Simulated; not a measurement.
# Quick settings and what they miss: a (101) slab of Mg3Sc (cut from a parent of space group no. 221; 8 atoms in the cell)

Self-consistent single point.

```
CELL_PARAMETERS angstrom
      4.51314     0.00000     0.00000
      0.00000     6.38254     0.00000
      0.00000     0.00000    14.78690
ATOMIC_POSITIONS crystal
  Mg 0.49649 0.04944 0.33647
  Mg 0.50117 0.55129 0.33889
  Mg 0.00224 0.30280 0.44559
  Mg 0.52198 0.55444 0.55246
  Mg 0.48832 0.04633 0.55283
  Mg 0.00398 0.79983 0.66422
  Sc 0.98134 0.79760 0.44734
  Sc 0.00448 0.30180 0.66221
```

Computed with PBEsol, default PAW files made with PBE (plane waves).

Base settings: basis.ecutwfc = 420 eV; kpoints.mp_grid.grid = 5 4 1; hamiltonian.xc = pbesol; hamiltonian.pseudopotentials = {kind: paw} (the program's default PAW files); scf.occupations.method = cold; scf.occupations.width = 0.1 eV.

Tight run (finer mesh or higher cutoff; not a proven limit): basis.ecutwfc: 420 eV → 590 eV; kpoints.mp_grid.grid: 5 4 1 → 7 6 1; scf.convergence.dr2_threshold: default (1e-07 eV) → 1e-09 eV. It gave Fermi level (on the code's own zero) 1.06 eV; pressure averaged over the cell with its vacuum -1.12 GPa; largest force (vector length) 0.543 eV/Å.

Quick runs, as changes from the base:
- A: the base itself
- B: basis.ecutwfc: 420 eV → 250 eV; kpoints.mp_grid.grid: 5 4 1 → 1 1 1; scf.convergence.dr2_threshold: default (1e-07 eV) → 0.0001 eV
- C: basis.ecutwfc: 420 eV → 335 eV; kpoints.mp_grid.grid: 5 4 1 → 2 2 1; hamiltonian.xc: pbesol → lda [LDA (PW92)]
- D: kpoints.mp_grid.grid: 5 4 1 → 4 4 1; scf.convergence.dr2_threshold: default (1e-07 eV) → 0.0001 eV
- E: basis.ecutwfc: 420 eV → 295 eV; kpoints.mp_grid.grid: 5 4 1 → 4 4 1; hamiltonian.xc: pbesol → lda; scf.occupations.method: cold → gaussian; scf.occupations.width: 0.1 eV → 0.272 eV [LDA (PW92)]
- F: basis.ecutwfc: 420 eV → 210 eV; kpoints.mp_grid.grid: 5 4 1 → 2 2 1

Energies are extrapolated to zero smearing width, which holds to low order in the width alone.

Dashes: energy of C, E, another energy zero.

† marks runs with another functional, U, potentials or spin treatment: their distance from the tight run is not a convergence error alone.

The count of work is k-points × plane waves × bands × iterations; it is no time. 

The starting cell comes from a database of computed structures (which also holds hypothetical and non-ambient phases and stackings), without a prior relaxation at this level. The slab is cut from that crystal, and its faces are unrelaxed. Its atoms were displaced at random. The two faces of this cut differ, and no dipole correction was used.

```
run  energy less tight (meV/atom)  largest miss in a force vector (eV/Å)  count of work / tight
---  ----------------------------  -------------------------------------  ---------------------
A                             6.5                                  0.042                   0.27
B                           283.9                                  1.028                  0.015
C†                              –                                  0.404                  0.094
D                             7.2                                  0.079                   0.16
E†                              –                                  0.158                   0.13
F                          1284.0                                  0.515                  0.046
```

Among the runs at the tight run's level, the energy misses run from 6.5 to 1284.0 meV/atom.

Keys are those of the program.
